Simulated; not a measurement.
Unnamed-code run on P₂O₅ (Pnma, 28 atoms in the cell): self-consistent single point.

Method of the run: r2SCAN, default PAW files made with PBE (plane waves; the unnamed code).

```
CELL_PARAMETERS angstrom
      9.36568     0.00000     0.00000
      0.00000     5.01262     0.00000
      0.00000     0.00000     7.28555
ATOMIC_POSITIONS crystal
  O  0.86280 0.25000 0.34530
  O  0.13720 0.75000 0.65470
  O  0.36280 0.25000 0.15470
  O  0.63720 0.75000 0.84530
  O  0.78090 0.25000 0.99650
  O  0.21910 0.75000 0.00350
  O  0.28090 0.25000 0.50350
  O  0.71910 0.75000 0.49650
  P  0.74110 0.25000 0.20820
  P  0.25890 0.75000 0.79180
  P  0.24110 0.25000 0.29180
  P  0.75890 0.75000 0.70820
  O  0.63780 0.99920 0.21670
  O  0.36220 0.49920 0.78330
  O  0.13780 0.50080 0.28330
  O  0.86220 0.00080 0.71670
  O  0.36220 0.00080 0.78330
  O  0.63780 0.50080 0.21670
  O  0.86220 0.49920 0.71670
  O  0.13780 0.99920 0.28330
  P  0.90110 0.25000 0.84330
  P  0.09890 0.75000 0.15670
  P  0.40110 0.25000 0.65670
  P  0.59890 0.75000 0.34330
  O  0.05300 0.25000 0.91100
  O  0.94700 0.75000 0.08900
  O  0.55300 0.25000 0.58900
  O  0.44700 0.75000 0.41100
```

Reference input (self-consistent single point, DFT, r2SCAN, plane waves, default PAW files made with PBE): basis.ecutwfc = 500 eV; kpoints.mp_grid.grid = 3 4 3; hamiltonian.xc = r2scan; hamiltonian.pseudopotentials = {kind: paw} (the program's default PAW files); scf.occupations.method = gaussian; scf.occupations.width = 0.1 eV. This run's input differs from it in these lines:

Unnamed-code input:
```diff
@@ -36,3 +36,3 @@
 basis:
-  ecutwfc: 500.0 eV
+  ecutwfc: 650.0 eV
 kpoints:
```

Output (repeated stretches shortened):

```
SCF iter   1: F=—  HF=-17450.639440 eV  |F-HF|=—  |Δ(HF+E_count)|=         —  Δρ=1.02e-2  dr2=3.85e-1  dr2_τ=2.59e0  ethr=1.77e-3  ⟨swp⟩=7.1  Hψ=7044  notcnv=0  defer=58
all-band conjugate gradients solve this SCF's bands
preconditioner: auto → Resta (q_TF=auto, 2.404 Å⁻¹)
SCF iter   2: F=—  HF=-17451.133989 eV  |F-HF|=—  |Δ(HF+E_count)|=   4.95e-1  Δρ=5.88e-3  dr2=7.71e-2  dr2_τ=8.87e-3  ethr=2.41e-4  ⟨swp⟩=2.4  Hψ=2475  notcnv=0  defer=272
   [... lines left out ...]
SCF iter   6: F=—  HF=-17451.118357 eV  |F-HF|=—  |Δ(HF+E_count)|=   1.36e-4  Δρ=5.11e-5  dr2=7.50e-6  dr2_τ=8.59e-7  ethr=4.11e-8  ⟨swp⟩=2.0  Hψ=1864  notcnv=0  defer=272
SCF iter   7: F=—  HF=-17451.118358 eV  |F-HF|=—  |Δ(HF+E_count)|=   1.25e-6  Δρ=2.38e-5  dr2=1.53e-6  dr2_τ=2.29e-7  ethr=4.69e-9  ⟨swp⟩=2.8  Hψ=2005  notcnv=0  defer=272
SCF iter   8: F=-17451.118358 eV  HF=-17451.118358 eV  |F-HF|=1.05e-8  |Δ(HF+E_count)|=   6.86e-8  Δρ=5.08e-6  dr2=8.36e-8  dr2_τ=1.16e-8  ethr=6.25e-11  ⟨swp⟩=14.6  Hψ=8814  notcnv=0
SCF 1 converged in 8 iterations: F = -17451.118358 eV  dr2 = 8.36e-8
Free energy (F): -17451.118358 eV
Internal energy: -17451.118358 eV  (E = F + TS)
E sigma→0 (E₀):  -17451.118358 eV
Fermi energy:    5.308348 eV
--- Forces (eV/Å), atoms counted from 1 ---
  atom   1  O     -3.03318558    -0.00000000    -2.58124329
  atom   2  O      3.03318558     0.00000000     2.58124329
  atom   3  O     -3.03318558     0.00000000     2.58124329
  atom   4  O      3.03318558    -0.00000000    -2.58124329
  atom   5  O     -0.19469835    -0.00000000    -0.19900084
   [... 19 lines left out ...]
  atom  25  O     -2.75739128    -0.00000000    -1.20431443
  atom  26  O      2.75739128     0.00000000     1.20431443
  atom  27  O     -2.75739128     0.00000000     1.20431443
  atom  28  O      2.75739128    -0.00000000    -1.20431443
--- Stress (GPa, compression-positive) ---
      -15.923537      -0.000000       0.000000
       -0.000000      -7.666790       0.000000
        0.000000       0.000000     -10.757127
  P = ⅓ Tr σ = -11.4492 GPa (-114.492 kbar)
  The stress holds the Pulay correction. Without it, at fixed plane waves, as pw.x and ABINIT print it: P = -11.5040 GPa
```

The run converged in 8 iterations. Against the reference run the free energy goes down by 3.2 meV/atom, the pressure hardly changes (-11.42 to -11.45 GPa), the largest force moves little (4.048 to 4.045 eV/Å) and the gap on the mesh moves little (5.067 to 5.066 eV).

The starting cell comes from a database of published, mostly measured structures (it also holds non-ambient and calculated ones), without a prior relaxation at this level. Its lattice was rescaled by a random factor within 2.5 % of one. Forces in this geometry exceed 1 eV/Å. The unnamed code's pressure includes its estimate of the finite-basis (Pulay) stress.

Cost on one core of a shared machine: roughly 70 s.
